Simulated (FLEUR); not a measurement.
A self-consistent single point of Au (Fm-3m, 1 atom in the cell) with FLEUR.

Method of the run: PBE, all-electron FLAPW (FLEUR), scalar-relativistic valence with spin-orbit coupling in second variation in FLEUR.

```yaml
crystal:
  lattice:
    - [0.00000, 2.11693, 2.11693]
    - [2.11693, 0.00000, 2.11693]
    - [2.11693, 2.11693, 0.00000]
  atoms:
    - { symbol: Au, position: [0.00000, 0.00000, 0.00000] }
```

Reference input (self-consistent single point, DFT, PBE, all-electron FLAPW (FLEUR), scalar-relativistic valence): Kmax = 3.8 1/bohr; GmaxXC = 11.4 1/bohr; xcFunctional = pbe; jspins = 1; l_soc = F; mode = gauss; fermiSmearingEnergy = 0.00499791 Htr; mesh (inpgen div1-3) = 13 13 13; inpgen gamma flag = false; Gmax = 11.4 1/bohr; numbands = 0; maxIterBroyd = 40. This run's input differs from it in these lines:

```diff
@@ -14,2 +14,3 @@
 &kpt div1=13 div2=13 div3=13 /
+&soc 0.0 0.0 /
 &end /
@@ -27,5 +28,5 @@
       <magnetism jspins="1"/>
-      <soc l_soc="F" theta="0.0" phi="0.0" spav="F"/>
+      <soc l_soc="T" theta="0.0" phi="0.0" spav="F"/>
       <expertModes spex="0" secvar="F"/>
-      <geometryOptimization l_f="T" forcealpha="1.0" forcemix="BFGS" epsdisp="0.00001" epsforce="0.00001"/>
+      <geometryOptimization l_f="F" forcealpha="1.0" forcemix="BFGS" epsdisp="0.00001" epsforce="0.00001"/>
       <ldaU l_linMix="F" mixParam="0.05" spinf="1.0"/>
```

Output, abridged:

```
 Iteration:     1   Distance:      16.24667813 me/bohr^3
 Iteration:     2   Distance:      14.43517588 me/bohr^3
 Iteration:     3   Distance:       6.23430345 me/bohr^3
 Iteration:     4   Distance:       1.99853887 me/bohr^3
 Iteration:     5   Distance:       1.68223114 me/bohr^3
   [... 6 lines left out ...]
 Iteration:    12   Distance:       0.00007708 me/bohr^3
 Iteration:    13   Distance:       0.00001990 me/bohr^3
 Iteration:    14   Distance:       0.00002069 me/bohr^3
 Iteration:    15   Distance:       0.00000841 me/bohr^3
 Run finished successfully
 Stop message:
   all done

[file out, last iteration]
             iter=     15
[...]
          total density-effective poten   -3.3602218124E+04
          total charge density-energy d   -3.6549164653E+02
 Updated energy parameters for spin:           1
[...]
 fermi energy and band-weighting factors:

[...]
FERMIE:
          first approx. to ef    (T=0)  :   0.335725 htr   (energy of the highest occ. eigenvalue)
          number of occ. states  (T=0)  :       5120
          first approx. to seigv (T=0)  : -16.976008 htr
          sum of weights of occ. states :  17.000455
          sum of semicore charge        :   0.000000 e
          fermi energy=   0.33547 har   work function=  -9.12862 ev
          number of valence electrons=  34.00000
     band-weighting factor for spin=    1
     k-point=    1
   [... lines left out ...]
     k-point=   50
     k-point=   51
     k-point=   52
     k-point=   53
     k-point=   54
     k-point=   55
     k-point=   56
     k-point=   57
     k-point=   58
     k-point=   59
     k-point=   60
     k-point=   61
     k-point=   62
     k-point=   63
     k-point=   64
     k-point=   65
     k-point=   66
     k-point=   67
     k-point=   68
     k-point=   69
      0.004 0.004 0.004 0.004 0.004 0.004 0.004 0.004 0.004 0
```

The run converged in 15 iterations. 

The starting cell comes from a database of computed structures (which also holds hypothetical and non-ambient phases and stackings), without a prior relaxation at this level. Its lattice was rescaled by a random factor within 2.5 % of one. Values depend on the basis (sphere radii, cutoffs, local orbitals), which need not be converged.

Cost on one core of a shared machine: roughly 2 min.
